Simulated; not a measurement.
# Effect of tensor shear ε_yz = −0.57 % on Ca(OH)2

Take Ca(OH)2 (space group P-3m1, No. 164; a = 3.5612 Å, c = 4.7677 Å; layered) as the base. Axes: x lies along a and z along c of the hexagonal cell.

The change: a pure shear with ε_yz = ε_zy = -0.0057, atoms relaxed at fixed cell.

Calculations: PBEsol, no spin-orbit coupling. Settings: 11×11×7 k-points, 0.05 eV Fermi–Dirac smearing.

Volume per atom: 10.47 Å³ (base 10.47 Å³)
Space group: C2/m (No. 12) (base P-3m1 (No. 164))
Shortest interatomic distance: 0.975 Å (base 0.975 Å)
Energy relative to the base (free energy F): 0.0 meV/atom
Pressure (mean of the normal stresses, compression positive): 0.00 GPa (base 0.00 GPa)
Band gap: 4.18 eV (base 4.19 eV)
Gap character: direct at Γ (base direct at Γ)
Electron mass: 0.53 mₑ along z, 0.45 mₑ across (at Γ) (base 0.53 mₑ along c, 0.45 mₑ across (at Γ))
Valence-band top at Γ (three highest levels, from the VBM): 0.00, -0.02, -1.21 eV (base 0.00, 0.00, -1.22 eV)
Largest internal atomic displacement: 0.015 Å
Stress (xx, yy, zz, yz, xz, xy; compression positive): (0.01, -0.01, -0.01, 0.12, 0.00, 0.00) GPa

The cells carry an imposed strain or load. Effective masses come from finite differences of ±0.01 Å⁻¹. Stability against distortions was not tested. No dispersion term is included in the PBEsol runs. Labels are those of the standard path for the cell's own space group.
